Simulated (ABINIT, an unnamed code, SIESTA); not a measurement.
## Code comparison for Os (P1, 4 atoms in the cell)

Self-consistent single point.

```xyz
4
Lattice="2.7230 0.0000 0.0000 -1.3615 2.3582 0.0000 0.0000 0.0000 8.7613" Properties=species:S:1:pos:R:3 pbc="T T T"
Os     0.0510    -0.0034    -0.0027
Os    -0.0345     0.0135     4.4332
Os    -0.0150     1.5516     2.1729
Os     1.3600     0.7965     6.5386
```

Shared settings, as the unnamed code writes them: kpoints.mp_grid.grid = 7 7 2; magnetization.spin_orbit = true; scf.occupations.method = gaussian; scf.occupations.width = 0.1 eV. Potentials and cutoffs stand in the table.

```tsv
code	model	pressure (GPa)	largest force (eV/Å)	cutoff
unnamed code	PBE with spin-orbit coupling, PAW files	8.62	1.203	default
SIESTA	GGA PBE with spin-orbit coupling, numerical atomic orbitals TZP, PseudoDojo PBE fully relativistic norm-conserving potentials (rewritten from UPF to PSML)	–	1.453	grid 400 Ry
ABINIT	PBE, spin-orbit coupling, PAW (JTH v2.0 PBE PAW)	8.73	1.199	20 Ha
```

Size of the force on each atom (eV/Å): Sizes of forces hide their directions.

```
code      Os1    Os2    Os3    Os4
------  -----  -----  -----  -----
unnamed  0.387  1.203  0.416  0.932
SIESTA  0.434  1.453  0.489  1.145
ABINIT  0.382  1.199  0.413  0.928
```

A dash marks a value that a program does not give, or that is left out as unsure.

The spread over the programs that give each value: pressure within 0.11 GPa; largest force within 0.254 eV/Å.

SIESTA uses small atom-centred bases, whose incompleteness enters pressures, forces and empty levels differently from a plane-wave cutoff. The unnamed code's pressure is given at a fixed set of plane waves, as the other plane-wave codes print theirs; with its correction for the finite basis it is 8.87 GPa (the shift of 0.25 GPa shows how far the cutoff is from converged). In the force vectors, SIESTA (by 0.253) lies more than 0.08 eV/Å from the median of the plane-wave programs.

The shared mesh is coarse (it stands for a supercell whose shortest vector is 18 Å), so the values are not converged in it.

The starting cell was generated: these elements placed on a structure prototype, without a prior relaxation; it need not be a known phase or ordering of this composition. Its atoms were displaced at random from the sites of space group no. 194.

Keys are those of the unnamed code.
